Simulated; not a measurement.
A stack in vacuum: MoTe2 (√3×√3) on AlN-ML (2×2), twisted by 150.0° (MoTe2 trigonal-prismatic (1H); AlN-ML a predicted or substrate-bound sheet, here free; layers strained to one cell).

Method: PBE+D3(BJ) (plane waves to 420 eV, PAW). Spin–orbit coupling is left out; the runs are not spin-polarised; with elements this heavy it can move edges by tenths of an eV. Its k-point mesh 6×6×1, Fermi–Dirac width 0.01 eV. A dipole correction is on.

Predict its spacing, binding, gap and band alignment.


- gap between facing atomic planes: 3.35 Å
- step of the vacuum level across the stack (top less bottom): -0.05 eV
- in-plane strain of MoTe2 against the same sheet relaxed alone: +2.9 %
- interaction energy of the frozen layers: -25.8 meV/Å²
- interaction energy without the D3 term at this geometry: +1.0 meV/Å²
- PBE gap over the mesh and listed points off it: 0.94 eV
- valence and conduction edges under the vacuum level of the lower face: 5.00 and 4.06 eV
- valence and conduction offsets, upper less lower, from the shift of the potential inside the sheets: +0.47 and -1.48 eV
- pair of offsets from the separate layers' vacuum levels: +0.27 and -1.68 eV
- alignment: type I (straddling)
